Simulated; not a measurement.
Start from TiC in the rock salt structure (space group Fm-3m, No. 225; relaxed with 0.1 eV smearing).

```yaml
crystal:
  lattice:
    - [0.00000, 2.14668, 2.14668]
    - [2.14668, 0.00000, 2.14668]
    - [2.14668, 2.14668, 0.00000]
  atoms:
    - { symbol: C, position: [0.00000, 0.00000, 0.00000] }
    - { symbol: Ti, position: [0.50000, 0.50000, 0.50000] }
```

Cartesian axes are those of the cell as printed.

Computed with PBEsol, without spin-orbit coupling.

For the base:

| Quantity | Result |
|---|---|
| Pressure | 0.0 GPa |
| Space group | Fm-3m (No. 225) |

One thing is altered: the cell is compressed by 0.92 % along z with no lateral relaxation; the atoms relax in the strained cell.

**Question.** What happens to the energy relative to the base, pressure and space group?

**Answer.** The energy goes up by 1.5 meV/atom; the pressure goes from zero to 2.6 GPa; the space group goes from Fm-3m (No. 225) to I4/mmm (No. 139).

Relaxations keep the symmetry of their start, so a distortion to a lower symmetry or another phase is not found. Run without spin polarisation: TiC.
